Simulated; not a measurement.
A calculation on cubic perovskite PbTiO3 (cubic high-temperature phase) returned lattice constant a 3.919 Å, bulk modulus 190 GPa, band gap 1.53 eV.

For reference: lattice constant a 3.93 Å (measured, 0 K, cubic phase extrapolated to 0 K; as tabulated in Bilc et al. (2008), arXiv:0805.0753).

Problem. Which level of theory produced these numbers?
(A) HSE06
(B) PBEsol+SOC
(C) LDA
(D) r²SCAN+SOC

Solution. B, PBEsol+SOC

The others give: HSE06 3.923 Å, 197 GPa, 2.72 eV; r²SCAN+SOC 3.935 Å, 192 GPa, 1.88 eV; LDA 3.884 Å, 206 GPa, 1.51 eV.

Unless a cell is named, each level is at its own relaxed cell (HSE06 12.07, LDA 11.72, PBEsol+SOC 12.04, r²SCAN+SOC 12.18 Å³/atom).

Spin–orbit coupling is included only where a level's name says +SOC; with heavier elements it mostly lowers gaps and can invert bands. Density-functional gaps are differences of (generalised) Kohn–Sham levels.

Caveats: the relaxation could not lower the start's symmetry, so the cell can be a saddle point above a distorted one (HSE06, r²SCAN+SOC, LDA, PBEsol+SOC). The program's density-functional and Hartree–Fock values are scalar-relativistic unless marked +SOC, with PAW data made under PBE.
